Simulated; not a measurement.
Base system: YN in the rock salt structure (space group Fm-3m, No. 225; a = 4.8562 Å). Axes: x, y, z lie along the cube axes.

Method: PBEsol/PAW, scalar-relativistic without spin-orbit coupling.

The change: every lattice vector is stretched by 2.50 %; the atoms relax in the strained cell.

Q: Predict the stress tensor and what it implies for the stiffness.

A: Stress of the strained cell less that of the base (GPa, compression positive):
```
 -10.85    0.00    0.00
   0.00  -10.85    0.00
   0.00    0.00  -10.85
```

Then B = −ΔP/(ΔV/V₀) with ΔV/V₀ = 0.0769 gives secant stiffness values (nonlinear terms included at this strain): B ≈ 141 GPa.

As a check, the harmonic strain energy −½ V₀ Δσ:ε is 36 meV/atom; the computed energy rise is 40 meV/atom.

No phonon test of stability was made.
